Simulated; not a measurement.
Functionals compared on a constructed model of the (110) surface of bcc Nb, a pseudomorphic layer of Mo in the host's stacking (bottom of the slab: a bare face, its two planes held), in the program (plane waves, PAW). The structure was relaxed with PBE; the other rows are single points on it. Cutoff 420 eV.

Model: 7-atom slab, 14.6 Å thick at the start, 14x14x1 mesh, Fermi-Dirac 0.1 eV, dipole correction, 2 atoms held, the rest relaxed; symmetry of the start imposed; no spin, no spin-orbit, no U. It is one candidate, not shown to be the stable structure of the face. These notes are the PBE run's.

| functional | work function of the top face (eV) | rough cost of the single point |
|---|---|---|
| PBE | 4.42 | – |
| RPBE | (withheld) | roughly 50 core-seconds |

**Question.** What belongs in the gaps?

**Answer.** 
- RPBE, work function of the top face (eV): 4.27

The program is a code for electronic structure.
